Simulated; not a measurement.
We consider NiPt (P4/mmm, No. 123; structure not from a measured cell), described by r²SCAN (PAW).

Settings: plane-wave cutoff 500 eV, 20×20×16 k mesh (along the axes of the cell as run), Fermi–Dirac smearing 0.1 eV, spin-polarised start, scalar-relativistic PAW data made under PBE.

Cell (relaxed at this level):

```cif
data_NiPt
_chemical_formula_sum 'Ni1 Pt1'
_space_group_name_H-M_alt 'P 1'
_space_group_IT_number 1
_cell_length_a 2.70824
_cell_length_b 2.70824
_cell_length_c 3.57891
_cell_angle_alpha 90.000
_cell_angle_beta 90.000
_cell_angle_gamma 90.000
loop_
_space_group_symop_operation_xyz
  'x, y, z'
loop_
_atom_site_label
_atom_site_type_symbol
_atom_site_fract_x
_atom_site_fract_y
_atom_site_fract_z
_atom_site_occupancy
Ni1 Ni 0.50000 0.50000 0.50000 1
Pt1 Pt 0.00000 0.00000 0.00000 1
```

What does this level give for the magnetic moment (largest site, within a sphere)?


- magnetic moment (largest site, within a sphere) = 0.97 μB

The run finds no gap.

Note: the magnetic order was assumed, not searched for or taken from measurement; the relaxation could not lower the start's symmetry, so the cell can be a saddle point above a distorted one.

Moments are spin moments.

Spin–orbit coupling is not included.

Static lattice: no zero-point or thermal effects.

It cost roughly 10 core-minutes of CPU time.
